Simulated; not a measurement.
We consider SiS₂ (Ibam, No. 72), described by dielectric-dependent PBEsol hybrid (plane waves, PAW).

Numerical settings: plane-wave cutoff 460 eV, 6×6×6 k mesh, Fermi–Dirac smearing 0.01 eV, scalar-relativistic PAW data made under PBE.

Cell (measured lattice):

Space group Ibam (No. 72); a = 5.5640 Å, b = 9.5450 Å, c = 5.5520 Å, α = 90.00°, β = 90.00°, γ = 90.00°

| atom | site | symmetry | x | y | z |
|---|---|---|---|---|---|
| S | 8j | ..m | 0.2088 | 0.1182 | 0.0000 |
| Si | 4a | 222 | 0.0000 | 0.0000 | 0.2500 |
(The calculation used a cell of 6 atoms; values per cell refer to that cell.)

**Question.** Estimate the band gap, smallest direct gap on the k points sampled and direct gap at Γ that the calculation returns.

**Answer.** 
- band gap: 4.46 eV (indirect)
- smallest direct gap on the k points sampled: 4.83 eV
- direct gap at Γ: 5.72 eV

Note: cell and atoms aren't relaxed at this level (largest force component 0.16 eV/Å, pressure -0.6 GPa).

Cost on a shared machine: about 18 core-minutes (a rough figure).
